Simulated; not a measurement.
**Convergence series on GeSe (Pnma, 8 atoms in the cell)**

```
CELL_PARAMETERS angstrom
     11.39898     0.00000     0.00000
      0.00000     3.83529     0.00000
      0.00000     0.00000     4.72360
ATOMIC_POSITIONS crystal
  Ge 0.12910 0.25000 0.11900
  Ge 0.87090 0.75000 0.88100
  Ge 0.37090 0.75000 0.61900
  Ge 0.62910 0.25000 0.38100
  Se 0.84928 0.25000 0.51547
  Se 0.15072 0.75000 0.48453
  Se 0.65072 0.75000 0.01547
  Se 0.34928 0.25000 0.98453
```

Computed with HSE06, PAW files made with PBE (plane waves).

The starting cell comes from a database of computed structures (which also holds hypothetical and non-ambient phases and stackings), without a prior relaxation at this level. Its lattice was rescaled by a random factor within 2.5 % of one. The program's pressure includes its estimate of the finite-basis (Pulay) stress.

Held fixed: basis.ecutwfc = 420 eV; hamiltonian.xc = hse06; hamiltonian.pseudopotentials = {kind: paw} (the program's default PAW files); scf.occupations.method = gaussian; scf.occupations.width = 0.01 eV.

One setting was refined from run 1 to run 5; energies are per atom, relative to the last run.

| run | ΔF (meV/atom) | pressure (GPa) | largest force (eV/Å) | gap (eV) | iterations |
|---|---|---|---|---|---|
| 1 | 794.8 | 7.27 | 2.480 | 1.504 | 22 |
| 2 | 129.1 | -0.70 | 0.780 | 1.504 | 23 |
| 3 | 28.4 | -1.58 | 0.517 | 1.542 | 23 |
| 4 | 34.7 | -1.32 | 0.433 | 1.527 | 23 |
| 5 | 0.00 | -1.80 | 0.295 | 1.480 | 23 |

**Question.** Which keyword was swept?

**Answer.** Several could match; the one computed here: kpoints.mp_grid.grid, over 1 1 1, 1 2 2, 1 3 2, 1 3 3, 2 3 3. The gaps are those on each mesh. The series is not converged at its end: the last step still moves the energy by 34.7 meV/atom.

Keys are those of the program.
